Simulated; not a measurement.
**Hf under a change: tensor shear ε_xz = +1.14 %**

Consider Hf in the hcp (Mg type) structure (space group P6_3/mmc, No. 194; a = 3.2040 Å, c = 5.0726 Å; relaxed with 0.1 eV smearing). Axes: x lies along a and z along c of the hexagonal cell.

Now apply this change: tensor shear ε_xz = +1.14 % (engineering shear γ = 0.0228), atoms relaxed at fixed cell.

The values are results of an electronic-structure code, PBE, PAW, cutoff 420 eV, scalar-relativistic without spin-orbit coupling, not measurements. k-mesh 21×21×12 (Γ-centred); smearing 0.1 eV (Fermi–Dirac).

| quantity | base | changed | shift |
|---|---|---|---|
| space group | P6_3/mmc (No. 194) | C2/c (No. 15) | – |
| shortest interatomic distance | 3.139 Å | 3.110 Å | -0.029 Å |
| energy relative to the base (free energy F) | 0 meV/atom | +1.8 meV/atom | +1.8 meV/atom |
| pressure (mean of the normal stresses, compression positive) | 0.0 GPa | 0.0 GPa | 0.0 GPa |
| band gap | zero | zero | – |
| stress (xx, yy, zz, yz, xz, xy; compression positive) | – | (0.0, 0.0, 0.0, 0.0, -1.1, 0.0) GPa | – |

The cells carry an imposed strain or load. Whether these cells are dynamically stable was not tested. All final runs are without spin polarisation.
